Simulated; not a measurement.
An input for (Si,Sn) alloy cell Sn3Si5 (diamond start):

Input:
```yaml
crystal:
  lattice:
    - [0.403260677, 6.060673813, 6.06723388]
    - [6.016064762, 0.454651612, 6.016065128]
    - [6.067233748, 6.060673914, 0.403261146]
  atoms:
    - { symbol: Sn, position: [-0.000770917, 0.016075167, 0.011058976] }
    - { symbol: Si, position: [-0.017029065, -0.008091637, 0.482970935] }
    - { symbol: Si, position: [-0.017030856, 0.494728685, 0.001519961] }
    - { symbol: Sn, position: [0.017646118, 0.515683399, 0.517646118] }
    - { symbol: Si, position: [0.509240552, 0.000868488, 0.009240552] }
    - { symbol: Sn, position: [0.511058976, 0.016075167, 0.499229083] }
    - { symbol: Si, position: [0.510740647, 0.489736695, 0.010740647] }
    - { symbol: Si, position: [0.501519961, 0.494728685, 0.482969144] }
    - { symbol: Si, position: [0.142030856, 0.130271315, 0.123480039] }
    - { symbol: Sn, position: [0.107353882, 0.109316601, 0.607353882] }
    - { symbol: Sn, position: [0.125770917, 0.608924833, 0.113941024] }
    - { symbol: Si, position: [0.142029065, 0.633091637, 0.642029065] }
    - { symbol: Si, position: [0.614259353, 0.135263305, 0.114259353] }
    - { symbol: Si, position: [0.623480039, 0.130271315, 0.642030856] }
    - { symbol: Si, position: [0.615759448, 0.624131512, 0.115759448] }
    - { symbol: Sn, position: [0.613941024, 0.608924833, 0.625770917] }
basis:
  ecutwfc: 420
  ecutrho_ratio: 4
  xc_grid: 2
kpoints:
  mp_grid: { grid: [4, 4, 4] }
hamiltonian:
  xc: pbe
  dispersion: none
  pseudopotentials: { kind: paw }
scf:
  n_extra_bands: 13
  occupations: { method: fermi_dirac, width: 0.01 }
output:
  forces: true
  stress: true
  eigenstates:
    kpoints:
      - [0.0, 0.0, 0.0]
      - [-0.15, 0.0, -0.15]
      - [0.0, -0.15, -0.15]
    e_range: [-4.0, 6.0]
    localisation: true
relax:
  f_tol: 0.03
  max_steps: 90
  cell: { stress_tol: 0.15 }
```

These are PBE (plane waves to 420 eV, PAW) values and carry that method's errors. Spin–orbit coupling is left out. Its k-point mesh 4×4×4, Fermi–Dirac width 0.01 eV.

Question: Write the closing report of this run, without the band table and long remarks, to eight decimals at most.

Answer: 
```
SCF converged after 4 iterations
Free energy (F): -42499.839318 eV
Harris-Foulkes:  -42499.839318 eV  (|F-HF|=2.62e-10)
Internal energy: -42499.838712 eV  (E = F + TS)
E sigma→0 (E₀):  -42499.839015 eV
Entropy (-TS):   -0.000607 eV (-0.038 meV/atom)
Fermi energy:    7.238345 eV
--- Per-component energies (eV) ---
  E_band       = -723.936711
  E_kinetic    = 1515.346502
  E_local      = -9242.057026  (includes V_loc(G=0)·N_el)
  E_nonlocal   = 63.793630
  E_hartree    = 5073.448859
  E_xc         = -2837.761333
  E_vxc        = -1032.554377  (∫ρ·V_xc dr)
  E_paw        = -29956.042019  (= ΣΔE_a)
  E_vpaw       = -2175.363927  (= ΣTr[D̂ρ^β])
  E_aug_tail   = 0.000063  (compensation charges beyond the density's cutoff)
  E_ewald      = -7116.567387
  E_smearing   = -0.000607  (= −TS)
  E_closure    = 0.000000  (closes the sum)
  Σ components = -42499.839318   (vs F -42499.839318, Δ=0.00e0)
--- Forces (eV/Å), atoms counted from 1 ---
  atom   1  Sn     0.01151318     0.00326078     0.00393266
  atom   2  Si    -0.00164075    -0.00690959    -0.00164075
  atom   3  Si     0.00368572    -0.00271152    -0.00422254
  atom   4  Sn     0.00817823    -0.00012164     0.00817823
  atom   5  Si     0.00061628     0.00520067     0.00061628
  atom   6  Sn     0.00393266     0.00326078     0.01151318
  atom   7  Si     0.00388118     0.01712470     0.00388118
  atom   8  Si    -0.00422254    -0.00271152     0.00368572
  atom   9  Si    -0.00368572     0.00271152     0.00422254
  atom  10  Sn    -0.00817823     0.00012164    -0.00817823
  atom  11  Sn    -0.01151318    -0.00326078    -0.00393266
  atom  12  Si     0.00164075     0.00690959     0.00164075
  atom  13  Si    -0.00388118    -0.01712470    -0.00388118
  atom  14  Si     0.00422254     0.00271152    -0.00368572
  atom  15  Si    -0.00061628    -0.00520067    -0.00061628
  atom  16  Sn    -0.00393266    -0.00326078    -0.01151318
  max |Σ_I F_I| component: 6.94e-18 eV/Å
--- Stress (GPa, compression-positive) ---
        0.006017       0.012904       0.006207
        0.012904       0.004797       0.012904
        0.006207       0.012904       0.006017
  P = ⅓ Tr σ = 0.0056 GPa (0.056 kbar)
--- Relaxed structure (7 steps of the walk, 7 accepted, 1 SCFs on fresh bases) ---
  F+E_penalty+E_count = -42499.83931831 eV   max|allowed force component| = 1.712e-2 eV/Å   (the final SCF, on the basis selected at the relaxed cell)
  cell:  # Å, volume = 412.8635 Å³
    - [0.07957039, 5.91878512, 5.99417559]
    - [5.95565944, 0.11466918, 5.95565979]
    - [5.99417548, 5.91878523, 0.07957086]
  atoms:
    - { symbol: Sn, position: [-0.01280100, 0.01531666, 0.01569198] }
    - { symbol: Si, position: [-0.00808196, -0.00469450, 0.49191804] }
    - { symbol: Si, position: [-0.00659763, 0.49327782, -0.00498828] }
    - { symbol: Sn, position: [0.00705603, 0.51277245, 0.50705603] }
    - { symbol: Si, position: [0.49965615, 0.00285559, -0.00034385] }
    - { symbol: Sn, position: [0.51569198, 0.01531666, 0.48719900] }
    - { symbol: Si, position: [0.51389180, 0.48745178, 0.01389180] }
    - { symbol: Si, position: [0.49501172, 0.49327782, 0.49340237] }
    - { symbol: Si, position: [0.13159763, 0.13172218, 0.12998828] }
    - { symbol: Sn, position: [0.11794397, 0.11222755, 0.61794397] }
    - { symbol: Sn, position: [0.13780100, 0.60968334, 0.10930802] }
    - { symbol: Si, position: [0.13308196, 0.62969450, 0.63308196] }
    - { symbol: Si, position: [0.61110820, 0.13754822, 0.11110820] }
    - { symbol: Si, position: [0.62998828, 0.13172218, 0.63159763] }
    - { symbol: Si, position: [0.62534385, 0.62214441, 0.12534385] }
    - { symbol: Sn, position: [0.60930802, 0.60968334, 0.63780100] }
```

Cost: very roughly 6 core-minutes.
